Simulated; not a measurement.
## tetragonal MoSi2 (1 1 0) on Si0.875Ge0.125, ordered (0 0 1), B on 6 of 6 substrate sites at each interface (film strained to the substrate, started from cuts of the bulks and a machine-learned relaxation)

A periodic stack without vacuum, tetragonal MoSi2 (1 1 0) on Si0.875Ge0.125, ordered (0 0 1), B on 6 of 6 substrate sites at each interface (film strained to the substrate, started from cuts of the bulks and a machine-learned relaxation): substrate slab Ge6Si48B12, film Mo20Si40, surface cells [[-1, 2], [-1, -1]] and [[1, 3], [-2, -1]], film strained by -1.2 and +2.6 %, outermost planes Si/Si and MoSi/MoSi as cut, which need not be the usual terminations and can put a slab off its formula.

The start was prepared with a machine-learned potential, and the result is one local minimum, with the in-plane cell held and forces under 0.04 eV/Å; the film can end far from its bulk form.

Method: PBE (plane waves to 420 eV, PAW). No spin–orbit coupling; the runs are not spin-polarised; PBE gaps are too small against experiment. Its k-point mesh 2×4×1, Fermi–Dirac width 0.05 eV.

```
Quantity                                                                                    Value
--------------------------------------------------------------------------------  ---------------
interface area                                                                            90.8 Å²
period                                                                                    22.78 Å
gaps between the outermost planes at the two interfaces                           1.00 and 1.00 Å
B–Si contacts across the interfaces within 1.22 times the sum of covalent radii   20, mean 2.06 Å
B–Mo contacts across the interfaces within 1.22 times the sum of covalent radii   18, mean 2.50 Å
Mo–Si contacts across the interfaces within 1.22 times the sum of covalent radii   9, mean 2.73 Å
Si–Si contacts across the interfaces within 1.22 times the sum of covalent radii   2, mean 2.59 Å
```

```xyz
126
Lattice="12.2991 0.0000 0.0075 -2.4598 7.3795 -0.0096 0.4253 -0.2439 22.7805" Properties=species:S:1:pos:R:3 pbc="T T T"
Ge     2.3109     5.0482     4.4020
Ge     7.2639     2.6192     4.6071
Ge    12.2408     0.1655     4.4040
Si     3.4381     1.5182     4.5815
Si     6.0909     6.2071     4.6220
Si    10.9573     4.0126     4.5099
B      3.7318     2.7740     0.5037
B      7.6633     1.4502     1.3828
B     10.0905     4.8868     0.5050
B      2.3117     6.6693     0.6936
B      7.1376     3.1139     1.2351
B     11.3247     1.4709     0.6979
Si     5.0769     3.7221     1.7096
Si     9.6402     1.2060     1.9651
Si     0.4392     6.7333     1.6502
Si     0.4711     2.6401     1.6580
Si     6.2240     0.1072     2.0205
Si     8.4230     4.8710     1.6654
Si     5.3607     1.8933     3.2984
Si     7.8691     6.7051     3.1612
Si     0.3556     4.6481     2.9552
Si     1.7604     1.0093     2.9721
Si     4.3578     5.5380     3.1749
Si     9.1790     3.1384     3.2236
Ge     2.2819     5.1356    10.0413
Ge     7.3025     2.5721     9.9060
Ge    12.1852     0.2722    10.1353
Si     3.5660     1.3266     9.9439
Si     6.0305     6.4220     9.9895
Si    10.9102     3.9417    10.1272
Si     2.8812     3.3075     5.9893
Si     7.9204     0.7137     5.9258
Si    10.3313     5.7607     5.9293
Si     1.6761     6.9582     5.7961
Si     6.6721     4.4540     6.0575
Si    11.5955     2.0800     5.7888
Si     4.7603     3.8912     7.3323
Si     9.7869     1.4350     7.2019
Si    -0.1173     6.3291     7.2385
Si     1.0434     2.6516     7.3146
Si     5.9980     0.1568     7.1927
Si     8.5296     5.1416     7.3563
Si     5.3776     1.9717     8.5753
Si     7.8952     7.0356     8.6543
Si     0.4019     4.5150     8.6607
Si     1.7149     0.7666     8.6118
Si     4.1617     5.7747     8.6495
Si     9.2128     3.2471     8.6170
Si     2.9598     3.1666    11.2289
Si     7.8590     0.8073    11.4711
Si    10.1400     5.7243    11.5347
Si     1.6904     6.9976    11.4796
Si     6.6795     4.4911    11.1768
Si    11.7063     2.2113    11.5492
Si     4.8986     3.6504    12.3958
Si     9.7730     1.5643    12.7511
Si    -0.2668     6.3985    12.7688
Si     1.4059     2.6711    12.9323
Si     6.0485     0.0873    12.8818
Si     8.2286     4.9514    12.8971
B      5.4737     2.0281    13.4522
B      7.2408     7.4976    14.1121
B      0.6679     5.3041    14.1398
B      1.8100     0.8727    13.7113
B      4.4127     4.9424    13.7654
B      8.9575     3.2657    13.6902
Mo     2.2875     3.9658    15.2667
Mo     6.7245     5.4493    15.2454
Mo    -1.0818     6.8557    15.3260
Mo     5.7364     1.0170    15.3009
Mo    10.1650     2.4067    15.3116
Mo     0.0917     3.1976    17.5662
Mo     4.5021     4.6837    17.5400
Mo     8.9695     6.1560    17.5384
Mo     3.5273     0.2630    17.5366
Mo     7.9493     1.7431    17.4853
Mo    10.1691     2.4583    19.7486
Mo     2.3011     3.9378    19.8557
Mo     6.7218     5.4397    19.7504
Mo    -1.1281     6.8868    19.8479
Mo     5.7362     0.9952    19.7701
Mo     7.9516     1.7600    21.8964
Mo     0.0887     3.1829    22.0791
Mo     4.5844     4.6649    22.0876
Mo     8.8956     6.0992    22.0689
Mo     3.5319     0.2361    22.0876
Si     3.1861     1.5254    15.1928
Si     7.4573     2.9615    15.1441
Si    -0.4867     4.2698    15.3443
Si     4.0885     5.9637    15.3606
Si    11.2426    -0.0193    15.3294
Si     4.9055     3.4832    15.2177
Si     9.4073     4.9303    15.2062
Si     1.6588     6.4804    15.3679
Si     8.1844     0.4526    15.3361
Si     0.4712     1.9543    15.2338
Si     0.9410     0.7400    17.5685
Si     5.3247     2.2448    17.5581
Si     9.7421     3.6847    17.5224
Si     1.8829     5.1386    17.5509
Si     6.3446     6.6258    17.5036
Si     2.7012     2.7281    17.5267
Si     7.1333     4.2140    17.4769
Si    -0.7273     5.6509    17.5917
Si     6.1504    -0.2348    17.6288
Si    10.5993     1.2183    17.5483
Si    10.9990    -0.0134    19.8311
Si     3.1308     1.4894    19.8771
Si     7.5343     3.0001    19.7597
Si    -0.3278     4.4173    19.8620
Si     4.1113     5.8941    19.8504
Si     0.4730     1.9688    19.8822
Si     4.9153     3.4956    19.8445
Si     9.3354     4.9564    19.8419
Si     1.4992     6.4164    19.8746
Si     8.3734     0.4907    19.7505
Si     6.3414     6.5903    22.1014
Si     0.9654     0.6853    22.1211
Si     5.5213     2.2205    21.9366
Si     9.6235     3.5788    21.9231
Si     1.8701     5.0885    22.1137
Si    10.3884     1.1724    22.0254
Si     2.5307     2.6455    22.2236
Si     7.1431     4.1915    22.2800
Si    -0.5555     5.7132    22.2159
Si     6.3542    -0.1653    22.0685
```
